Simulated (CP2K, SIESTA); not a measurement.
A CP2K input for a self-consistent single point of a (001) slab of BiTeBr (cut from a parent of space group no. 156; 3 atoms in the cell) (DFT PBEsol, GPW, DZVP-MOLOPT-SR-GTH basis, GTH-PBE potentials (GTH_POTENTIALS)):

```
&GLOBAL
  PROJECT scf
  RUN_TYPE ENERGY_FORCE
  PRINT_LEVEL LOW
&END GLOBAL
&FORCE_EVAL
  METHOD Quickstep
  STRESS_TENSOR ANALYTICAL
  &DFT
    BASIS_SET_FILE_NAME BASIS_MOLOPT
    POTENTIAL_FILE_NAME GTH_POTENTIALS
    &QS
      METHOD GPW
      EPS_DEFAULT 1E-11
    &END QS
    &MGRID
      CUTOFF 400
      REL_CUTOFF 50
      NGRIDS 5
    &END MGRID
    &SCF
      SCF_GUESS ATOMIC
      EPS_SCF 1E-7
      MAX_SCF 100
      ADDED_MOS 4
      &DIAGONALIZATION
        ALGORITHM STANDARD
      &END DIAGONALIZATION
      &MIXING
        METHOD BROYDEN_MIXING
        ALPHA 0.2
        NBUFFER 10
      &END MIXING
      &SMEAR ON
        METHOD GAUSSIAN
        SIGMA [eV] 0.2
      &END SMEAR
    &END SCF
    &KPOINTS
      SCHEME MONKHORST-PACK 9 9 1
    &END KPOINTS
    &XC
      &XC_FUNCTIONAL
        &PBE
          PARAMETRIZATION PBESOL
        &END PBE
      &END XC_FUNCTIONAL
    &END XC
    &PRINT
      &MO
        EIGENVALUES T
        OCCUPATION_NUMBERS T
        NDIGITS 8
        FILENAME mo
        &EACH
          QS_SCF 0
        &END EACH
        ADD_LAST NUMERIC
      &END MO
      &MULLIKEN OFF
      &END MULLIKEN
    &END PRINT
  &END DFT
  &SUBSYS
    &CELL
      A 4.33591900 0.00000000 0.00000000
      B -2.16795900 3.75501600 0.00000000
      C 0.00000000 0.00000000 19.59460000
      PERIODIC XYZ
    &END CELL
    &COORD
      SCALED
      Bi       0.00000000     0.00000000     0.50320500
      Te       0.33333300     0.66666700     0.59172400
      Br       0.66666700     0.33333300     0.40827600
    &END COORD
    &KIND Bi
      BASIS_SET DZVP-MOLOPT-SR-GTH-q5
      POTENTIAL GTH-PBE-q5
    &END KIND
    &KIND Te
      BASIS_SET DZVP-MOLOPT-SR-GTH-q6
      POTENTIAL GTH-PBE-q6
    &END KIND
    &KIND Br
      BASIS_SET DZVP-MOLOPT-SR-GTH-q7
      POTENTIAL GTH-PBE-q7
    &END KIND
  &END SUBSYS
  &PRINT
    &FORCES ON
    &END FORCES
    &STRESS_TENSOR ON
    &END STRESS_TENSOR
  &END PRINT
&END FORCE_EVAL
```

### Question
Write the same calculation as an input for SIESTA.

### Answer
One input that does it (others would too):

```
# files in the folder: Bi.psml Te.psml Br.psml (PseudoDojo PBEsol standard)
SystemName  BiBrTe
SystemLabel siesta

NumberOfAtoms                3
NumberOfSpecies              3
%block ChemicalSpeciesLabel
  1 83 Bi
  2 52 Te
  3 35 Br
%endblock ChemicalSpeciesLabel
LatticeConstant              4.335919 Ang
%block LatticeVectors
     1.000000000    0.000000000    0.000000000
    -0.499999885    0.866025403    0.000000000
     0.000000000    0.000000000    4.519134237
%endblock LatticeVectors
AtomicCoordinatesFormat      Ang
%block AtomicCoordinatesAndAtomicSpecies
     0.000000000    0.000000000    9.860100693  1
    -0.000001835    2.503345252   11.594595090  2
     2.167961835    1.251670748    8.000004910  3
%endblock AtomicCoordinatesAndAtomicSpecies

XC.functional                GGA
XC.authors                   PBEsol
PAO.BasisSize                DZP
PAO.EnergyShift              0.005 Ry
MeshCutoff                   350 Ry
%block kgrid.MonkhorstPack
    9   0   0  0.0
    0   9   0  0.0
    0   0   1  0.0
%endblock kgrid.MonkhorstPack
OccupationFunction           MP
OccupationMPOrder            0
ElectronicTemperature        0.2 eV

MaxSCFIterations             150
SCF.Mixer.Method             Pulay
SCF.Mixer.Weight             0.2
SCF.Mixer.History            8
SCF.DM.Tolerance             1.0E-04
Diag.ParallelOverK           true
WriteForces                  true
```

Basis settings and potentials, where a program has them, do not carry over. This input uses DFT, GGA PBEsol, numerical atomic orbitals DZP, PseudoDojo PBEsol standard norm-conserving potentials (rewritten from UPF to PSML).

The starting cell comes from a database of computed structures (which also holds hypothetical and non-ambient phases and stackings), without a prior relaxation at this level. The slab is cut from that crystal, and its faces are unrelaxed. Its lattice was rescaled in the plane by a random factor within 2.5 % of one.
